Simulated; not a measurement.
Starting geometry of a relaxation of a model of amorphous Si29O70H4 on silicon (110), as a relaxation without the moments of this run left it. It is a model cell: composition and starting density were chosen by hand.

```
H4O70Si113
1.0
   10.94000     0.00000     0.00000
    0.00000    11.60362     0.00000
    0.00000     0.00000    26.12022
Si O H
113 70 4
Direct
  0.36401   0.00715   0.01204
  0.90993   0.19604   0.02298
  0.40761   0.30344   0.97356
  0.02167   0.52466   0.99555
  0.41119   0.69007   0.00854
  0.98402   0.84202   0.03249
  0.85800   0.99788   0.01915
  0.51987   0.15525   0.01066
  0.92950   0.30536   0.94014
  0.55516   0.53393   0.99854
  0.83512   0.69922   0.02176
  0.51486   0.85973   0.01182
  0.24074   0.01438   0.08628
  0.08745   0.16769   0.07822
  0.21667   0.32349   0.05819
  0.12993   0.50944   0.07303
  0.27069   0.66507   0.08018
  0.14503   0.83209   0.08857
  0.74123   0.99222   0.09384
  0.61983   0.15905   0.09184
  0.76659   0.30732   0.08210
  0.64680   0.48745   0.07994
  0.73933   0.66684   0.09787
  0.61403   0.83261   0.09204
  0.36522   0.00650   0.16152
  0.00150   0.16948   0.16115
  0.38804   0.33106   0.15725
  0.00627   0.49860   0.15145
  0.38084   0.66040   0.15836
  0.00784   0.83359   0.15947
  0.88161   0.00017   0.16123
  0.50028   0.16319   0.16527
  0.87627   0.33300   0.15913
  0.51263   0.49583   0.15448
  0.88422   0.66653   0.16266
  0.48552   0.83664   0.16175
  0.24982   0.00093   0.23714
  0.12752   0.16725   0.23492
  0.25461   0.33143   0.22910
  0.12722   0.49596   0.22772
  0.25408   0.66051   0.23358
  0.13333   0.83049   0.23297
  0.75039   0.99694   0.23285
  0.63040   0.16427   0.23611
  0.75135   0.33319   0.23407
  0.62621   0.49918   0.23256
  0.74956   0.66652   0.23360
  0.62159   0.83286   0.23218
  0.37654   0.00069   0.31111
  0.99983   0.16749   0.30871
  0.38071   0.33086   0.30419
  0.99700   0.49742   0.30012
  0.37140   0.66598   0.31139
  0.00033   0.83219   0.30304
  0.88073   0.99966   0.30351
  0.50785   0.16414   0.31097
  0.87315   0.33236   0.30885
  0.50019   0.50113   0.30763
  0.87963   0.66588   0.30459
  0.49726   0.83193   0.30612
  0.24516   0.99463   0.38487
  0.11944   0.16533   0.38500
  0.23825   0.33154   0.37203
  0.11833   0.50164   0.37290
  0.24392   0.66299   0.38708
  0.12184   0.82838   0.37611
  0.75795   0.99296   0.37590
  0.63595   0.16186   0.38615
  0.75796   0.33661   0.38644
  0.63512   0.50302   0.37902
  0.76098   0.66332   0.37802
  0.63602   0.82773   0.37420
  0.37107   0.96739   0.45829
  0.00915   0.20957   0.46379
  0.33947   0.35656   0.44832
  0.02912   0.52297   0.45384
  0.23729   0.63590   0.48564
  0.98749   0.86541   0.44344
  0.90831   0.04416   0.48443
  0.50471   0.13237   0.45858
  0.88572   0.37088   0.46002
  0.53216   0.54862   0.45588
  0.86300   0.64224   0.45698
  0.53194   0.82584   0.45143
  0.72286   0.48567   0.63223
  0.28539   0.61412   0.82570
  0.87170   0.96934   0.67075
  0.44118   0.48838   0.68088
  0.78416   0.69596   0.86203
  0.16831   0.94859   0.92085
  0.33061   0.95266   0.69738
  0.67553   0.85836   0.94825
  0.22628   0.17776   0.72697
  0.39725   0.70663   0.73526
  0.68722   0.47560   0.92628
  0.18065   0.30686   0.54188
  0.95047   0.11627   0.75364
  0.93092   0.04483   0.86837
  0.05516   0.70310   0.90687
  0.35140   0.37449   0.78747
  0.49603   0.29333   0.88542
  0.71792   0.48967   0.53549
  0.31252   0.75358   0.89729
  0.74495   0.20438   0.68599
  0.65843   0.99266   0.52958
  0.50668   0.88987   0.61406
  0.66564   0.09295   0.91430
  0.73586   0.43453   0.81261
  0.29006   0.88237   0.53514
  0.11485   0.89478   0.62383
  0.67198   0.66625   0.75590
  0.35058   0.27674   0.62952
  0.70499   0.73839   0.67030
  0.02531   0.39861   0.96967
  0.75962   0.63021   0.63808
  0.28023   0.47632   0.82212
  0.18134   0.67900   0.86769
  0.90701   0.77299   0.47468
  0.32312   0.70937   0.95459
  0.29533   0.25076   0.57305
  0.57970   0.48763   0.65998
  0.80539   0.01988   0.52781
  0.58338   0.18011   0.87837
  0.64549   0.14231   0.97333
  0.74342   0.55831   0.87464
  0.80052   0.84623   0.66921
  0.08322   0.15037   0.73122
  0.72746   0.73476   0.98175
  0.07834   0.60934   0.95014
  0.50482   0.68807   0.46581
  0.95728   0.11434   0.81539
  0.22011   0.77109   0.50897
  0.27982   0.88718   0.88461
  0.44911   0.43606   0.98564
  0.78634   0.08085   0.65627
  0.26794   0.29732   0.99849
  0.19810   0.91744   0.67467
  0.19215   0.94325   0.57451
  0.06885   0.04041   0.89811
  0.09118   0.75539   0.62129
  0.79598   0.37747   0.51208
  0.25303   0.22127   0.66946
  0.35367   0.41682   0.64142
  0.09571   0.20618   0.51694
  0.58609   0.41015   0.88768
  0.38508   0.84371   0.72901
  0.24603   0.00153   0.96805
  0.39720   0.67705   0.85842
  0.25287   0.28079   0.76797
  0.62989   0.87981   0.49423
  0.88051   0.56959   0.00201
  0.43173   0.97711   0.65249
  0.60668   0.96549   0.91091
  0.39081   0.62218   0.68546
  0.78022   0.60514   0.50753
  0.52442   0.68213   0.76679
  0.70567   0.78590   0.89324
  0.57300   0.78567   0.64658
  0.61515   0.96509   0.58752
  0.79321   0.38263   0.93916
  0.86504   0.97149   0.42732
  0.31253   0.06293   0.73588
  0.33521   0.31465   0.09748
  0.40988   0.84148   0.57086
  0.09508   0.38954   0.57761
  0.84836   0.21039   0.73420
  0.27624   0.67094   0.77015
  0.69705   0.52408   0.76772
  0.93363   0.69710   0.87249
  0.79139   0.94452   0.96691
  0.91709   0.98854   0.73028
  0.59101   0.11005   0.50974
  0.40261   0.48385   0.44280
  0.42638   0.43158   0.73958
  0.08429   0.83005   0.93046
  0.80955   0.10498   0.89460
  0.23972   0.37655   0.49394
  0.98611   0.96457   0.63039
  0.43798   0.30859   0.82782
  0.43555   0.25657   0.46677
  0.76044   0.72040   0.80116
  0.57935   0.48838   0.50923
  0.02882   0.95714   0.48868
  0.90127   0.92374   0.85696
  0.01748   0.73003   0.60406
  0.13547   0.45265   0.59517
  0.47390   0.22676   0.63426
```

Computed with PBE, scalar-relativistic without spin-orbit coupling (plane waves to 420 eV, PAW). Sampling: the zone centre alone; Fermi-Dirac width 0.01 eV; collinear spin, started from moments on atoms (at the end a net moment of 0.0 μB, with unpaired spins of both signs, a broken-symmetry state; no other order was tried). The cell may change along c alone.

Bonds are counted up to Si-Si 2.60 Å, Si-O 2.12 Å, Si-H 1.70 Å, O-O 1.58 Å, O-H 1.16 Å, H-H 0.90 Å. Two cations that share two anions don't count as bonded, nor two that share one unless they lie closer than Si-Si 2.38 Å.

Q: What does the relaxation do?

A: The energy falls by 1 meV/atom in 20 steps, and the largest force component goes from 0.18 to 0.020 eV/Å. The run converged. The volume changes by +0.0 %, to 3316.7 Å³. Stress components of up to 1.8 GPa stay. Mean coordination at one set of cut-offs (Si-Si bonds included; crystal and film together): Si 3.91 to 3.90, O 2.03 to 2.04, H 1.00 to 1.00.

Q: Which 6 atoms move most, and how (Å, apart from the cell's own change and a common shift)?

A: 
```tsv
atom	dx	dy	dz
H185	0.36	0.01	-0.38
Si85	-0.15	0.11	-0.14
Si104	0.13	0.01	-0.12
O114	0.03	0.05	-0.10
H186	0.01	0.05	-0.09
Si108	0.03	0.05	0.08
```
